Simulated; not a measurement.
Take KTaO3 in the cubic perovskite structure (space group Pm-3m, No. 221; a = 4.0232 Å) as the base. Axes: x, y, z lie along the cube axes.

(Cell as relaxed with PBE.)

Levels (PAW, earlier PAW set): PBE (420 eV, no spin-orbit coupling); r2SCAN (500 eV, no spin-orbit coupling).

Each level relaxes its own structure.

```tsv
base	PBE	r2SCAN
volume per atom	13.02 Å³	12.70 Å³
lattice parameter a	7.603 bohr	7.539 bohr
band gap	2.17 eV	2.64 eV
```

Perturbation: biaxial strain −4.49 %, plane normal [111], relaxed out of plane (Cartesian); in-plane vectors clamped, the third vector and the atoms free.

```csv
quantity,PBE,r2SCAN
band gap,2.09 eV,2.56 eV
energy relative to the base (free energy F),+61 meV/atom,+65 meV/atom
mean in-plane stress (compression positive),+17.3 GPa,+19.0 GPa
shortest interatomic distance,3.739 bohr,3.708 bohr
```

PBE's band gap lies 0.47 eV below r2SCAN's; PBE's energy relative to the base lies 4.4 meV/atom below r2SCAN's; PBE's in-plane stress lies 1.7 GPa below r2SCAN's; PBE's shortest interatomic distance lies 0.031 bohr above r2SCAN's (0.8 %). Neither level is exact; r2SCAN is the comparison here, not a measurement.

Spin-orbit coupling, missing from the scalar runs, can matter with Ta. Stability against distortions was not tested.
